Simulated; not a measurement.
Take ZnS in the wurtzite structure (space group P6_3mc, No. 186; a = 3.782 Å, c = 6.208 Å) as the base.

Calculations: Kohn–Sham DFT with the PBEsol functional, run with PAW and 420 eV plane waves, without spin-orbit coupling, earlier PAW set.

Before the change:

The electron mass is 0.16, 0.18, 0.18 mₑ (at Γ) and the band gap is 2.15 eV. The shortest interatomic distance comes out as 2.319 Å. The smallest direct gap is 2.15 eV and the valence-band top at Γ comes out as 0.00, 0.00, -0.09 eV. The gap character is direct at Γ.

Perturbation: cell and atoms relaxed at a pressure of 60 GPa.

### Question
How does this affect the electron mass?

### Answer
The electron mass (principal values) becomes 0.27, 0.43, 0.43 mₑ (at K) (base: 0.16, 0.18, 0.18 mₑ (at Γ)).

### Question
Predict the new band gap.

### Answer
The band gap shrinks by 0.38 eV, from 2.15 eV to 1.77 eV.

### Question
Predict the new shortest interatomic distance.

### Answer
The shortest interatomic distance decreases by 0.276 Å, from 2.319 Å to 2.043 Å.

### Question
What does the calculation give for the smallest direct gap after the change?

### Answer
The smallest direct gap rises by 0.935 eV to 3.08 eV.

### Question
How does this affect the valence-band top at Γ?

### Answer
The valence-band top at Γ (three highest levels, from the VBM) changes from 0.00, 0.00, -0.09 eV to 0.00, 0.00, -0.84 eV.

### Question
What does the calculation give for the gap character after the change?

### Answer
The gap character changes from direct at Γ to indirect, Γ → K.

Load acts through the strain it causes; cell and atoms are relaxed under it. Effective masses come from finite differences of ±0.01 Å⁻¹. No phonon test of stability was made. Tetrahedral semiconductors of this kind turn to denser phases somewhere between about 1 and 50 GPa; those were not computed, so compressed cells here can lie past the real transition.
